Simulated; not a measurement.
Base system: LaCuSeO (space group P4/nmm, No. 129; a = 4.0162 Å, c = 8.6367 Å). Axes: x, y, z lie along a, b, c of the conventional cell.

Perturbation: the cell is stretched by 1.46 % along z with no lateral relaxation, atoms relaxed at fixed cell.

Levels (PAW): PBEsol (420 eV, no spin-orbit coupling); HSE06 (420 eV, no spin-orbit coupling).

The geometry is relaxed with PBEsol.

| Item | Result |
|---|---|
| PBEsol band gap | 1.44 eV |

With HSE06 at the same geometry, the band gap increases by 1.241 eV (1.44 eV → 2.69 eV).

Single points use the geometry relaxed with PBEsol. The cells carry an imposed strain or load. No phonon test of stability was made. No Hubbard U is applied. The final runs are not spin-polarised.
